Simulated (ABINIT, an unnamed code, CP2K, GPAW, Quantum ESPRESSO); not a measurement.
**LaMg2Pd (Cmcm, 8 atoms in the cell) computed with different codes at matched settings**

Self-consistent single point.

```
LaMg2Pd
1.0
    2.15089    -5.19626     0.00000
    2.15089     5.19626     0.00000
    0.00000     0.00000     8.24820
La Mg Pd
2 4 2
Direct
  0.43944   0.56056   0.25000
  0.56056   0.43944   0.75000
  0.15375   0.84625   0.44592
  0.84625   0.15375   0.55408
  0.84625   0.15375   0.94592
  0.15375   0.84625   0.05408
  0.72249   0.27751   0.25000
  0.27751   0.72249   0.75000
```

All programs got the same cell, k-point mesh and kind of occupations (in the unnamed code's words: kpoints.mp_grid.grid = 4 4 2; scf.occupations.method = gaussian; scf.occupations.width = 0.0073 Ry); potentials, basis and cutoffs are each program's usual ones.

```csv
code,model,pressure (GPa),largest force (eV/Å),k-points,cutoff
Quantum ESPRESSO,"LDA (PZ), GBRV 1.5 ultrasoft (LDA) pseudopotentials",-2.24,0.085,14,40 Ry
CP2K,"LDA (Pade form), GPW, DZVP-MOLOPT-SR-GTH basis, GTH-PADE potentials (GTH_POTENTIALS)",-2.06,0.232,20,grid 1000 Ry
GPAW,"LDA (Perdew-Wang 92), GPAW PAW datasets LDA (gpaw-data 1.0.1)",-2.16,0.081,14,800 eV
unnamed code,"LDA (PW92), PAW files made with PBE",-2.29,0.090,14,default
ABINIT,"LDA (PW92), PAW (JTH v2.0 LDA PAW)",-2.18,0.090,14,52 Ry
```

Size of the force on each atom (eV/Å): Sizes of forces hide their directions.

```csv
code,La1,La2,Mg3,Mg4,Mg5,Mg6,Pd7,Pd8
Quantum ESPRESSO,0.085,0.085,0.044,0.044,0.044,0.044,0.065,0.065
CP2K,0.228,0.228,0.232,0.232,0.232,0.232,0.028,0.028
GPAW,0.081,0.081,0.044,0.044,0.044,0.044,0.066,0.066
unnamed code,0.090,0.090,0.043,0.043,0.043,0.043,0.052,0.052
ABINIT,0.090,0.090,0.053,0.053,0.053,0.053,0.064,0.064
```

The spread over the programs that give each value: pressure within 0.23 GPa; largest force within 0.151 eV/Å.

The starting cell comes from a database of computed structures (which also holds hypothetical and non-ambient phases and stackings), without a prior relaxation at this level. Its lattice was rescaled by a random factor within 2.5 % of one. On the unnamed code's run: Spin polarisation is off. Without a gap this mesh is coarse (it stands for a supercell whose shortest vector is 16 Å).

Q: Why do the programs differ, and what cannot be compared?

A: Differences of this kind can come from the potentials, where these differ, and from what each basis and cutoff leave unconverged. The valence holds different numbers of electrons (Quantum ESPRESSO 94, CP2K 98, GPAW 94, the unnamed code 98, ABINIT 98). The zero of total energies and Fermi levels follows the potentials and each program's conventions, so they are not compared here. CP2K uses small atom-centred bases, whose incompleteness enters pressures, forces and empty levels differently from a plane-wave cutoff. The unnamed code's pressure is given at a fixed set of plane waves, as the other plane-wave codes print theirs. The unnamed code's smearing width was typed in Ry to four decimals, so it matches the others to a few per cent. The same LDA comes in different parametrisations, which differ slightly. The programs reduce the same mesh by symmetry to different extents, which changes the work and not the result. In the sizes of the forces, CP2K stands apart: 0.228 eV/Å on La and 0.232 on Mg, against 0.081 to 0.090 and 0.043 to 0.053 in the plane-wave programs.

The shared mesh is coarse (it stands for a supercell whose shortest vector is 16 Å), so the values are not converged in it.

Left out of this page: Elk (not drawn, or without a comparable value).

Keys are those of the unnamed code.
